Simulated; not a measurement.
# BeTe: energy against volume

BeTe (zinc blende, F-43m, 21.418 Å³/atom at rest, cube axes along x, y and z) under an equal strain ε along all three axes. LDA in a plane-wave DFT program (PAW, default set), 420 eV, 10×10×10 Γ-centred mesh, Fermi-Dirac smearing 0.05 eV; ions are relaxed within the symmetry of each cell.

Here V stands for volume and E for E less E0.

```csv
volume (Å³/atom),E less E0 (meV/atom),pressure (GPa)
19.548,?,?
20.159,16.35,4.37
20.469,9.07,3.17
20.782,3.98,2.05
21.099,0.99,0.99
21.418,0.00,0.01
21.741,0.93,-0.92
22.067,3.70,-1.79
22.397,8.22,-2.60
22.729,14.41,-3.36
```

### Question
Fit E against V with the third-order Birch-Murnaghan form, a cubic in V^(-2/3), and predict the withheld value at V = 19.548.

### Answer
With u = V^(-2/3) - 0.130, the rows have u = 0.005006, 0.003640, 0.002294, 0.000966, -0.000338, -0.001625, -0.002893, -0.004144, -0.005373. Least squares gives E = 0.070 + 396.8·u + 570427·u² - 17517·u³. Residuals (row less fit): 0.001, -0.001, -0.002, 0.004, -0.001, -0.002, 0.003, -0.003, 0.002; standard error 0.003 (degrees of freedom: 5). Its minimum lies at u = -0.000348, so V0 = (0.129652)^(-3/2) = 21.42. There d²E/du² = 1141000, so B0 = (4/9) × 21.42^(-7/3) × 1141000 × 0.160218 = 63.8 GPa (the last factor turns the table's units into GPa). At the withheld row, u = 0.007805, so E = 0.070 + 396.8 × 0.007805 + 570427 × 0.007805² - 17517 × 0.007805³ = 37.908 meV/atom. The calculation gives 37.89 meV/atom, 0.018 meV/atom below the prediction. The row lies outside the fitted rows, so this is an extrapolation. The fitted rows scatter only by rounding.

Other structures, which can take over under pressure, weren't tried. Rows are the converged runs of the series near zero and its far end; series whose fitted rows scatter by over a few per cent of the range, as at a crossing or softening among them, aren't shown in this form.
